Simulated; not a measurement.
Input and output of a self-consistent single point for SiO2 (P4_12_12, 12 atoms in the cell) (unnamed code).

Level of theory: PBE, PAW files (plane waves; the unnamed code).

```
SiO2
1.0
    4.95371     0.00000     0.00000
    0.00000     4.95371     0.00000
    0.00000     0.00000     6.87985
Si O
4 8
Direct
  0.69866   0.69866   0.50000
  0.80134   0.19866   0.75000
  0.30134   0.30134   0.00000
  0.19866   0.80134   0.25000
  0.89357   0.76139   0.32011
  0.73861   0.39357   0.57011
  0.10643   0.23861   0.82011
  0.26139   0.60643   0.07011
  0.39357   0.73861   0.42989
  0.23861   0.10643   0.17989
  0.60643   0.26139   0.92989
  0.76139   0.89357   0.67989
```

Reference input (self-consistent single point, DFT, HSE06, plane waves, PAW files made with PBE): basis.ecutwfc = 420 eV; kpoints.mp_grid.grid = 4 4 2; hamiltonian.xc = hse06; hamiltonian.pseudopotentials = {kind: paw} (the program's default PAW files); scf.occupations.method = gaussian; scf.occupations.width = 0.05 eV. This run's input differs from it in these lines:

Unnamed-code input:
```diff
@@ -24,3 +24,3 @@
 hamiltonian:
-  xc: hse06
+  xc: pbe
   pseudopotentials: { paw: { folder: ./paw }, kind: paw }
```

Output (repeated stretches shortened):

```
SCF iter   1: F=—  HF=-7103.529850 eV  |F-HF|=—  |Δ(HF+E_count)|=         —  Δρ=1.31e-1  dr2=2.57e1  ethr=3.10e-3  ⟨swp⟩=6.7  Hψ=2539  notcnv=0  defer=23
all-band conjugate gradients solve this SCF's bands
preconditioner: auto → Resta (q_TF=auto, 2.321 Å⁻¹)
SCF iter   2: F=—  HF=-7096.276606 eV  |F-HF|=—  |Δ(HF+E_count)|=    7.25e0  Δρ=4.24e-2  dr2=1.31e0  ethr=3.10e-3  ⟨swp⟩=4.8  Hψ=1479  notcnv=0  defer=68
   [... lines left out ...]
SCF iter   5: F=—  HF=-7096.180671 eV  |F-HF|=—  |Δ(HF+E_count)|=   5.56e-3  Δρ=4.38e-4  dr2=2.46e-4  ethr=6.27e-6  ⟨swp⟩=2.3  Hψ=988  notcnv=0  defer=68
SCF iter   6: F=—  HF=-7096.180747 eV  |F-HF|=—  |Δ(HF+E_count)|=   7.57e-5  Δρ=4.59e-5  dr2=4.12e-6  ethr=3.85e-7  ⟨swp⟩=2.2  Hψ=842  notcnv=0  defer=68
SCF iter   7: F=—  HF=-7096.181033 eV  |F-HF|=—  |Δ(HF+E_count)|=   2.86e-4  Δρ=8.60e-6  dr2=1.18e-7  ethr=6.44e-9  ⟨swp⟩=2.0  Hψ=833  notcnv=0  defer=68
SCF iter   8: F=-7096.181033 eV  HF=-7096.181033 eV  |F-HF|=3.05e-9  |Δ(HF+E_count)|=   2.59e-7  Δρ=2.51e-6  dr2=7.69e-9  ethr=1.56e-10  ⟨swp⟩=15.2  Hψ=3346  notcnv=0
SCF 1 converged in 8 iterations: F = -7096.181033 eV  dr2 = 7.69e-9
Free energy (F): -7096.181033 eV
Internal energy: -7096.181033 eV  (E = F + TS)
E sigma→0 (E₀):  -7096.181033 eV
Fermi energy:    4.443824 eV
--- Forces (eV/Å), atoms counted from 1 ---
  atom   1  Si     0.02908124     0.02908124    -0.00000000
  atom   2  Si    -0.02908124     0.02908124    -0.00000000
  atom   3  Si    -0.02908124    -0.02908124     0.00000000
  atom   4  Si     0.02908124    -0.02908124     0.00000000
  atom   5  O     -0.32301554     0.05860498    -0.45227610
  atom   6  O     -0.05860498    -0.32301554    -0.45227610
  atom   7  O      0.32301554    -0.05860498    -0.45227610
  atom   8  O      0.05860498     0.32301554    -0.45227610
  atom   9  O     -0.32301554    -0.05860498     0.45227610
   [... lines left out ...]
  atom  12  O      0.05860498    -0.32301554     0.45227610
--- Stress (GPa, compression-positive) ---
        9.092420       0.000000       0.000000
        0.000000       9.092420       0.000000
        0.000000       0.000000       9.375323
  P = ⅓ Tr σ = 9.1867 GPa (91.867 kbar)
  The stress holds the Pulay correction. Without it, at fixed plane waves, as pw.x and ABINIT print it: P = 8.8545 GPa
```

The run converged in 8 iterations. Against the reference run the pressure goes from 4.50 to 9.19 GPa, the largest force goes from 0.236 to 0.559 eV/Å and the gap on the mesh goes from 7.627 to 5.852 eV.

The starting cell comes from a database of computed structures (which also holds hypothetical and non-ambient phases and stackings), without a prior relaxation at this level. Its lattice was rescaled by a random factor within 2.5 % of one. With a pressure of about 9 GPa the cell is away from its equilibrium volume at this level. The unnamed code's pressure includes its estimate of the finite-basis (Pulay) stress.
